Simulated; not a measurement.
Consider SiC in the wurtzite structure (space group P6_3mc, No. 186).

```
CELL_PARAMETERS angstrom
      3.09195     0.00000     0.00000
     -1.54598     2.67771     0.00000
      0.00000     0.00000     5.07427
ATOMIC_POSITIONS crystal
  Si 0.33333 0.66667 0.99958
  Si 0.66667 0.33333 0.49958
  C  0.33333 0.66667 0.37542
  C  0.66667 0.33333 0.87542
```

Cartesian axes are those of the cell as printed.

Computed with PBE (PAW; 420 eV plane waves; no spin-orbit coupling).

Base values:

The band gap comes out as 2.31 eV and the valence-band top at Γ comes out as 0.00, 0.00, -0.11 eV.

The change: tensor shear ε_xz = +1.00 % (engineering shear γ = 0.0200); the atoms relax in the strained cell.

Estimate the effect on the band gap.

The band gap decreases by 0.04 eV, from 2.31 eV to 2.27 eV.

What happens to the energy relative to the base?

The energy goes up by 2.0 meV/atom.

Predict the new stress.

The stress (xx, yy, zz, yz, xz, xy; compression positive) comes out as (-0.04, 0.03, 0.04, 0.00, -3.02, 0.00) GPa.

What does the calculation give for the valence-band top at Γ after the change?

The valence-band top at Γ (three highest levels, from the VBM) becomes 0.00, -0.04, -0.19 eV (base: 0.00, 0.00, -0.11 eV).

Stability against distortions was not tested.
